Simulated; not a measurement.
Base system: ZnS in the zinc blende structure (space group F-43m, No. 216; a = 5.3567 Å).

The other end (x = 1) is GeS in the zinc blende structure (space group F-43m, No. 216; a hypothetical phase, not in the database extracts checked): 26.84 Å³/atom, gap zero; this end may not be an ambient phase.

Method: plane-wave PAW DFT at the PBEsol level (unnamed code 420 eV), no SOC.

Modification: a fraction x = 0.75 of the Zn sites is given to Ge, ordered in a cell of 8 atoms (starting symmetry P-4m2) and fully relaxed.

Starting cell:

```xyz
8
Lattice="0.0000 -2.9214 -2.9214 0.0000 -2.9214 2.9214 -11.6854 0.0000 0.0000" Properties=species:S:1:pos:R:3 pbc="T T T"
S     -7.3034    -4.3820     1.4607
S     -4.3820    -1.4607     1.4607
S     -1.4607    -4.3820     1.4607
S    -10.2248    -1.4607     1.4607
Zn     0.0000     0.0000     0.0000
Ge    -8.7641    -2.9214     0.0000
Ge    -5.8427    -2.9214     2.9214
Ge    -2.9214    -2.9214     0.0000
```

Task: How does this affect the mixing energy?

Result: The mixing energy is +0.02 eV/atom (to 0.01 eV only: unlike meshes or grids) (against zinc blende ZnS and hypothetical zinc blende GeS; the mixed cell itself relaxed out of the zinc blende shape, so this is not the mixing energy of a zinc blende alloy).

Task: What does the calculation give for the mean first-shell distances after the change?

Result: The mean first-shell distances amounts to Zn–S 2.314 Å (end compound 2.320 Å), Ge–S 2.565 Å (end compound 2.593 Å).

Each cell is one ordered arrangement of few atoms, which overstates ordering effects compared with a random alloy. Stability against distortions was not tested. All final runs are without spin polarisation. Under x(Ge) = 0.75, 8 atoms, P-4m2 the cell changed shape so far that it is another structure. The zero gap of GeS belongs to the hypothetical zinc blende phase, where germanium's two extra valence electrons partly fill the bands above the gap of ZnS.
